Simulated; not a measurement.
PtSe2 under a change: biaxial strain +0.55 %, plane normal [001], relaxed out of plane

The parent structure is PtSe$_{2}$ in the CdI2 type structure (space group P-3m1, No. 164; a = 3.7352 Å, c = 5.2073 Å; layered, stacked along the Cartesian z axis; relaxed with 0.1 eV smearing). Axes: x lies along a and z along c of the hexagonal cell.

One thing is altered: tensile biaxial strain of 0.55 % in the plane normal to [001], as in epitaxy on a mismatched substrate; the out-of-plane cell vector and the atoms relax.

The values are results of r2SCAN+rVV10, spin-orbit coupling left out, not measurements. Γ-centred 18×18×11 mesh, Fermi–Dirac width 0.1 eV. The layer spacing is soft and depends on these settings: on a 14×14×9 mesh with a width of 0.05 eV, the unstrained crystal relaxes to c = 5.256 Å and 21.12 Å³ per atom. The out-of-plane strain is therefore rough, and the sign of the small volume shift is not settled.

```tsv
quantity	base	changed	shift
volume per atom	20.97 Å³	20.93 Å³	-0.046 Å³
space group	P-3m1 (No. 164)	P-3m1 (No. 164)	–
shortest interatomic distance	2.516 Å	2.520 Å	+0.0045 Å
pressure (mean of the normal stresses, compression positive)	0.0 GPa	-0.6 GPa	-0.6 GPa
band gap	zero	zero	–
out-of-plane strain	–	-1.31 %	–
mean in-plane stress (compression positive)	–	-0.9 GPa	–
```

Final structure (turned so that z lies along the plane normal):

```yaml
crystal:
  lattice:
    - [3.75572, 0.00000, 0.00000]
    - [1.87786, 3.25255, 0.00000]
    - [0.00000, 0.00000, 5.13917]
  atoms:
    - { symbol: Pt, position: [0.00000, 0.00000, 0.00000] }
    - { symbol: Se, position: [0.66667, 0.66667, 0.25001] }
    - { symbol: Se, position: [0.33333, 0.33333, 0.74999] }
```

Cost of the whole job for the changed cell (relaxation, final SCF and bands): around 7 core-minutes (rough).

Spin-orbit coupling, missing from the scalar runs, can matter with Pt. Stability against distortions was not tested. All final runs are without spin polarisation. The zero gap agrees with bulk PtSe2 being a semimetal.
